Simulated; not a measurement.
Take Y in the hcp (Mg type) structure (space group P6_3/mmc, No. 194; a = 3.656 Å, c = 5.679 Å) as the base. Axes: x lies along a and z along c of the hexagonal cell.

The values are results of PBE (PAW, spin-orbit coupling left out), not measurements.

Before the change:

- Shortest interatomic distance: 3.538 Å

Modification: a free-standing slab of 5 layers (5 atoms, 1 a layer) is cut normal to the z axis, with 15 Å of vacuum and the in-plane cell held at bulk.

### Question
Predict the new shortest interatomic distance and excess energy per area of both faces.

### Answer
The shortest interatomic distance shrinks by 0.060 Å to 3.478 Å; the excess energy per area of both faces (slab less bulk energy over the cell's area: twice a surface energy) is 2.0 J/m² (uncertain by up to 0.07 J/m²).

Slab and bulk use different k-meshes, which limits the precision of the excess energy. Stability against distortions was not tested. All final runs are without spin polarisation.
